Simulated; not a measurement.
Consider this model of amorphous Ge₁₂Sb₁₂Te₂₈C₄.

```
CGe3Sb3Te7
1.0
   11.85386     0.00000     0.00000
    0.00000    11.85386     0.00000
    0.00000     0.00000    11.85386
Ge Sb Te C
12 12 28 4
Cartesian
 10.92859   8.79135   2.52002
  7.98796   6.65597  11.64310
  3.63811   3.66894   9.00750
 10.60301   2.25306  11.82106
  1.84501   5.20717  10.83860
  5.69114   4.93777   9.98963
 11.24298   3.72583   7.96733
  1.23075  10.84332   4.13129
  5.40837   2.42570   0.74542
  0.90516   9.43597   6.25378
  8.12716   2.24793   5.09228
 11.47518   5.57467   2.92005
  0.08689   2.52183   4.58651
  3.06735   1.42837   2.68081
  1.67671   5.27944   6.30811
  1.68728  10.37460   0.76330
  3.50813  11.29709   9.54745
  4.72564   7.38203   7.30888
  7.19450   9.61109   2.30431
  5.28062   6.38179   2.81387
 10.36660  11.75863   2.12842
  7.47330  10.33268   7.33749
 10.89690  10.91707   8.28138
  2.86698   1.42647   6.08593
 10.02496   0.14573   5.01272
  6.62446   8.31254   5.37565
  1.98155   4.36272   3.09014
  8.72239   0.51279   9.66085
  9.92381   3.45733   2.44948
 11.80557   9.35085  10.41156
  3.76091  10.43189   3.17498
  8.64600   2.76532   7.87104
  7.08942   0.77384   2.19919
  7.53047   3.67476  11.43686
  6.20806   0.37361   5.46473
 11.00039   4.74147  10.54569
  5.34396   1.55245   9.26509
 10.41333   5.87660   5.42709
  7.27331   6.34664   8.42878
  0.89738   1.32505   8.37492
  1.62526   7.26294   0.98662
 10.19472   8.67716   5.10973
  8.61006   9.65825  11.66406
  3.50451  10.56131   6.79066
  5.10459   6.93637  11.78833
  1.49035   1.51266   0.19312
  4.56576   4.54317   6.50732
  5.63905   3.59056   3.31191
  8.09505   6.61858   2.56756
  1.73714   6.92156   8.70363
  2.45839   7.63374   4.89133
  5.79601   9.50112   9.52060
  1.62381   0.96132   4.29656
  0.25175  10.41256   2.43543
  9.36395   9.83690   1.83910
 11.50375   7.11073   1.77523
```

Computed with PBE-D3(BJ), scalar-relativistic without spin-orbit coupling, PAW (unnamed code default set, large-core Te) (plane waves to 420 eV). Neutral PBE cell, which sets pressure and energy: sampling: a 2×2×2 Γ-centred mesh; Fermi-Dirac width 0.05 eV; no spin polarisation.

Preparation: random packing, a CHGNet melt and quench, and a DFT relaxation. It is a model cell: composition and starting density were chosen by hand, and all elements were melted together. The geometry includes D3(BJ) dispersion. Its density started from a set value of 5.61 and ended at 5.94 g/cm³. Cooling (nominally 340 K/ps over its main leg) ran many orders faster than in experiment, which tends to leave more defects and strain. A cell of this size samples the disorder only roughly. The volume was free in the relaxation, at fixed shape.

**Question.** Give the pressure and the spacing of the highest filled and lowest empty levels.

**Answer.** 
| Quantity | Result |
|---|---|
| Pressure on a 2×2×2 Γ-centred mesh | 1.1 kbar |
| Largest force and stress component on that mesh (the relaxation ran on one k-point at (1/4, 1/4, 1/4)) | 0.14 eV/Å and 0.5 GPa |
| Gap on a 2×2×2 Γ-centred mesh (PBE) | within the smearing (under twice its width) |

**Question.** At PBE and the zone centre, how localised are the states just below and above the Fermi level (participation number: the atoms over which a state spreads)?

**Answer.** The highest filled state is spread over 30.8 atoms' worth, largest on Te42, with weights by element (charge in smoothed Voronoi cells) Te 0.69, Sb 0.15, Ge 0.13. The lowest empty state is spread over 28.6 atoms' worth, largest on Te29, with weights by element (charge in smoothed Voronoi cells) Te 0.54, Sb 0.28, Ge 0.12.

The levels at the Fermi energy are partly filled. A spacing of only about 0.07 eV by band count, in one fast-quenched cell at PBE, doesn't show the material to be a metal.

Neighbours within Ge-Ge 2.78 Å, Ge-Sb 3.11 Å, Ge-Te 3.14 Å, Ge-C 2.34 Å, Sb-Sb 3.34 Å, Sb-Te 3.22 Å, Sb-C 2.58 Å, Te-Te 3.31 Å, Te-C 2.57 Å, C-C 1.82 Å count as bonded.

A PBE run started with 1 μB on atoms that lack a bond or may hold spare charge lost its moments; other starts weren't tried.
